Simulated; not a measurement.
wurtzite CdS, (10-10) cell, strained to CdSe (held in plane at the lattice of CdSe): strain +4.45 and +4.77 % in plane, -4.52 % along the normal after relaxing.

```
CELL_PARAMETERS angstrom
      4.38321     0.00000     0.00000
      0.00000     7.15444     0.00000
      0.00000     0.00000     6.93978
ATOMIC_POSITIONS crystal
  Cd 0.00000 0.00408 0.00049
  S  0.00000 0.37192 0.01240
  Cd 0.50000 0.50408 0.16618
  S  0.50000 0.87192 0.15426
  Cd 0.50000 0.00408 0.50049
  S  0.50000 0.37192 0.51240
  Cd 0.00000 0.50408 0.66618
  S  0.00000 0.87192 0.65426
```

Levels used, each named beside its values: PBE (plane waves to 420 eV, PAW); HSE06 (plane waves to 420 eV, PAW). Geometries and values that name no level are of the first. No spin–orbit coupling; PBE gaps are too small against experiment. Its k-point mesh 7×5×5, Fermi–Dirac width 0.01 eV. HSE06 ran on meshes of its own (5×3×3); its edges and gaps are taken over the mesh and over extra points off it, mostly where PBE has its edges.

All levels ran on one geometry.

```tsv
level	mesh	gap (eV)	valence edge over the mean potential (eV)	conduction edge (eV)
PBE	7×5×5	0.77	0.72	1.49
HSE06	5×3×3	1.74	0.09	1.84
```
